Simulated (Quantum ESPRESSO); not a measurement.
## Quantum ESPRESSO run on TcN (P4_2/mmc, 4 atoms in the cell): self-consistent single point

Computed with PBEsol, PseudoDojo standard norm-conserving (PBESOL) pseudopotentials (plane waves; Quantum ESPRESSO 7.5).

This input was run:

```fortran
&control
    calculation = 'scf',
    prefix = 'TcN',
    outdir = './tmp/',
    pseudo_dir = './',
    verbosity = 'high',
    tprnfor = .true.,
    tstress = .true.,
/
&system
    ibrav = 0,
    nat = 4,
    ntyp = 2,
    ecutwfc = 85,
    occupations = 'smearing',
    smearing = 'fermi-dirac',
    degauss = 0.0073499,
/
&electrons
    conv_thr = 1.0d-10,
    mixing_beta = 0.3,
/
ATOMIC_SPECIES
Tc    97.9072  Tc.upf
N     14.0070  N.upf
ATOMIC_POSITIONS crystal
Tc    0.5000000000    0.0000000000    0.5000000000
Tc    0.0000000000    0.5000000000    0.0000000000
N     0.0000000000    0.0000000000    0.7500000000
N     0.0000000000    0.0000000000    0.2500000000
K_POINTS automatic
8 8 4  0 0 0
CELL_PARAMETERS bohr
   5.0294796245     0.0000000000     0.0000000000
   0.0000000000     5.0294796245     0.0000000000
   0.0000000000     0.0000000000    11.3796378149
```

The program printed (abridged):

```
     Message from routine setup:
     using ibrav=0 with symmetry is DISCOURAGED, use correct ibrav instead
     G-vector sticks info
     --------------------
     sticks:   dense  smooth     PW     G-vecs:    dense   smooth      PW
     Sum         673     673    213                30499    30499    5121

     bravais-lattice index     =            0
     lattice parameter (alat)  =       5.0295  a.u.
     unit-cell volume          =     287.8555 (a.u.)^3
     number of atoms/cell      =            4
     number of atomic types    =            2
     number of electrons       =        40.00
     number of Kohn-Sham states=           24
     kinetic-energy cutoff     =      85.0000  Ry
     charge density cutoff     =     340.0000  Ry
     scf convergence threshold =      1.0E-10
     mixing beta               =       0.3000
     number of iterations used =            8  plain     mixing
     Exchange-correlation= PBESOL
                           (   1   4  10   8   0   0   0)

     crystal axes: (cart. coord. in units of alat)
               a(1) = (   1.000000   0.000000   0.000000 )
               a(2) = (   0.000000   1.000000   0.000000 )
               a(3) = (   0.000000   0.000000   2.262588 )

     reciprocal axes: (cart. coord. in units 2 pi/alat)
               b(1) = (  1.000000  0.000000  0.000000 )
               b(2) = (  0.000000  1.000000  0.000000 )
               b(3) = (  0.000000  0.000000  0.441972 )

     ./Tc.upf
     Pseudo is Norm-conserving + core correction, Zval = 15.0
     Using radial grid of 1474 points,  6 beta functions with:

     ./N.upf
     Pseudo is Norm-conserving + core correction, Zval =  5.0
     Using radial grid of 1058 points,  4 beta functions with:

     atomic species   valence    mass     pseudopotential
     Tc               15.00    97.90720     Tc( 1.00)
     N                 5.00    14.00700     N ( 1.00)

     16 Sym. Ops., with inversion, found ( 8 have fractional translation)

   Cartesian axes

     site n.     atom                  positions (alat units)
         1        Tc     tau(   1) = (   0.5000000   0.0000000   1.1312938  )
         2        Tc     tau(   2) = (   0.0000000   0.5000000   0.0000000  )
         3        N      tau(   3) = (   0.0000000   0.0000000   1.6969406  )
         4        N      tau(   4) = (   0.0000000   0.0000000   0.5656469  )

   Crystallographic axes

     site n.     atom                  positions (cryst. coord.)
         1        Tc     tau(   1) = (  0.5000000  0.0000000  0.5000000  )
         2        Tc     tau(   2) = (  0.0000000  0.5000000  0.0000000  )
         3        N      tau(   3) = (  0.0000000  0.0000000  0.7500000  )
         4        N      tau(   4) = (  0.0000000  0.0000000  0.2500000  )

     number of k points=    45  Fermi-Dirac smearing, width (Ry)=  0.0073
                       cart. coord. in units 2pi/alat
        k(    1) = (   0.0000000   0.0000000   0.0000000), wk =   0.0078125
        k(    2) = (   0.0000000   0.0000000   0.1104930), wk =   0.0156250
        k(    3) = (   0.0000000   0.0000000  -0.2209859), wk =   0.0078125
   [... 42 lines left out ...]

     Dense  grid:    30499 G-vectors     FFT dimensions: (  30,  30,  72)

     Initial potential from superposition of free atoms

     starting charge      39.9987, renormalised to      40.0000

     Self-consistent Calculation

     iteration #  1     ecut=    85.00 Ry     beta= 0.30
     Davidson diagonalization with overlap

---- Real-time Memory Report at c_bands before calling an iterative solver
           121 MiB given to the printing process from OS
            86 MiB allocation reported by mallinfo(arena+hblkhd)
------------------
     ethr =  1.00E-02,  avg # of iterations =  2.1

     total energy              =    -380.33920233 Ry
     estimated scf accuracy    <       0.89740887 Ry

     iteration #  2     ecut=    85.00 Ry     beta= 0.30
     Davidson diagonalization with overlap

---- Real-time Memory Report at c_bands before calling an iterative solver
           131 MiB given to the printing process from OS
            96 MiB allocation reported by mallinfo(arena+hblkhd)
------------------
     ethr =  2.24E-03,  avg # of iterations =  3.1

     total energy              =    -380.53802231 Ry
     estimated scf accuracy    <       0.14891673 Ry

     iteration #  3     ecut=    85.00 Ry     beta= 0.30
     Davidson diagonalization with overlap

---- Real-time Memory Report at c_bands before calling an iterative solver
           131 MiB given to the printing process from OS
            97 MiB allocation reported by mallinfo(arena+hblkhd)
------------------
     ethr =  3.72E-04,  avg # of iterations =  1.9

     total energy              =    -380.56039299 Ry
     estimated scf accuracy    <       0.00889191 Ry

   [... 8 blocks of this kind left out ...]

     iteration # 12     ecut=    85.00 Ry     beta= 0.30
     Davidson diagonalization with overlap

---- Real-time Memory Report at c_bands before calling an iterative solver
           137 MiB given to the printing process from OS
           104 MiB allocation reported by mallinfo(arena+hblkhd)
------------------
     ethr =  1.43E-12,  avg # of iterations =  4.5

     total energy              =    -380.56230935 Ry
     estimated scf accuracy    <          5.5E-10 Ry

     iteration # 13     ecut=    85.00 Ry     beta= 0.30
     Davidson diagonalization with overlap

---- Real-time Memory Report at c_bands before calling an iterative solver
           137 MiB given to the printing process from OS
           104 MiB allocation reported by mallinfo(arena+hblkhd)
------------------
     ethr =  1.38E-12,  avg # of iterations =  1.8

     End of self-consistent calculation

          k = 0.0000 0.0000 0.0000 (  3849 PWs)   bands (ev):

   -49.0438 -49.0326 -21.3669 -21.1641 -20.7860 -20.7860 -20.5352 -20.5352
     1.6326   3.7963   9.7177  13.4248  13.7274  13.7309  13.7309  14.1943
    15.5551  17.3205  17.3205  17.4512  18.8090  18.8090  19.9411  20.0602

     occupation numbers
     1.0000   1.0000   1.0000   1.0000   1.0000   1.0000   1.0000   1.0000
     1.0000   1.0000   1.0000   1.0000   1.0000   1.0000   1.0000   1.0000
     1.0000   0.9998   0.9998   0.9991   0.0015   0.0015   0.0000   0.0000

          k = 0.0000 0.0000 0.1105 (  3853 PWs)   bands (ev):

   -49.0422 -49.0343 -21.3377 -21.1943 -20.7858 -20.7858 -20.5355 -20.5355
     1.8833   3.3792  10.2897  13.0018  13.6979  13.7287  13.8830  13.8830
    16.1926  16.5032  16.5032  17.2715  19.8929  19.8929  19.9583  20.0425

     occupation numbers
     1.0000   1.0000   1.0000   1.0000   1.0000   1.0000   1.0000   1.0000
     1.0000   1.0000   1.0000   1.0000   1.0000   1.0000   1.0000   1.0000
     1.0000   1.0000   1.0000   0.9999   0.0000   0.0000   0.0000   0.0000

   [... 43 blocks of this kind left out ...]

     the Fermi energy is    18.1567 ev

!    total energy              =    -380.56230935 Ry
     estimated scf accuracy    <          3.6E-11 Ry
     smearing contrib. (-TS)   =      -0.00757788 Ry
     internal energy E=F+TS    =    -380.55473147 Ry

     The total energy is F=E-TS. E is the sum of the following terms:
     one-electron contribution =     -65.48091861 Ry
     hartree contribution      =      58.80866789 Ry
     xc contribution           =     -66.07222535 Ry
     ewald contribution        =    -307.81025539 Ry

     convergence has been achieved in  13 iterations

     Forces acting on atoms (cartesian axes, Ry/au):

     atom    1 type  1   force =     0.00000000    0.00000000    0.00000000
   [... zero for the other atoms too ...]

     Total force =     0.000000     Total SCF correction =     0.000000

          total   stress  (Ry/bohr**3)                   (kbar)     P=       65.48
   0.00037217   0.00000000   0.00000000           54.75        0.00        0.00
   0.00000000   0.00037217   0.00000000            0.00       54.75        0.00
   0.00000000   0.00000000   0.00059104            0.00        0.00       86.95

   JOB DONE.
```

The run converged in 13 iterations.

The starting cell comes from a database of computed structures (which also holds hypothetical and non-ambient phases and stackings), without a prior relaxation at this level. Its lattice was rescaled by a random factor within 2.5 % of one. Spin polarisation is off. With a pressure of about 7 GPa the cell is away from its equilibrium volume at this level.

Cost on one core of a shared machine: roughly 50 s.
